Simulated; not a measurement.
Take MgS in the rock salt structure (space group Fm-3m, No. 225; a = 5.155 Å) as the base. Axes: x, y, z lie along the cube axes.

It is then changed as follows: uniaxial strain ε_xx = +3.71 %, all other strain components held at zero, atoms relaxed at fixed cell.

Levels (PAW): PBE-D3(BJ) (420 eV, no spin-orbit coupling); r2SCAN (500 eV, no SOC); HSE06 (420 eV, scalar-relativistic without spin-orbit coupling).

One geometry, relaxed with PBE-D3(BJ), under each level:

```json
[
 {"level": "PBE-D3(BJ)", "band gap": "2.63 eV", "lowest conduction level above the VBM at special points": "X 2.63 eV; M 2.82 eV; Γ 3.56 eV; S 4.07 eV", "electron mass": "0.51 mₑ along k, 0.30 mₑ across (at X)", "hole mass": "0.24 mₑ along x, 1.0 mₑ across (at Γ)"},
 {"level": "r2SCAN", "band gap": "3.29 eV", "lowest conduction level above the VBM at special points": "X 3.29 eV; M 3.50 eV; Γ 4.47 eV; S 4.71 eV", "electron mass": "0.50 mₑ along k, 0.31 mₑ across (at X)", "hole mass": "0.26 mₑ along x, 0.99 mₑ across (at Γ)"},
 {"level": "HSE06", "band gap": "3.62 eV", "lowest conduction level above the VBM at special points": "X 3.62 eV; M 3.83 eV; Γ 4.65 eV", "electron mass": "–", "hole mass": "–"}
]
```

Single points use the geometry relaxed with PBE-D3(BJ). HSE06 gaps are upper bounds (no full band path). Masses are band curvatures over ±0.01 Å⁻¹ around the edge. Along k means along the line from Γ to the band edge. Whether these cells are dynamically stable was not tested. The base started in Pnma and relaxed to Fm-3m at this level. k-point labels follow each cell's own Brillouin zone.
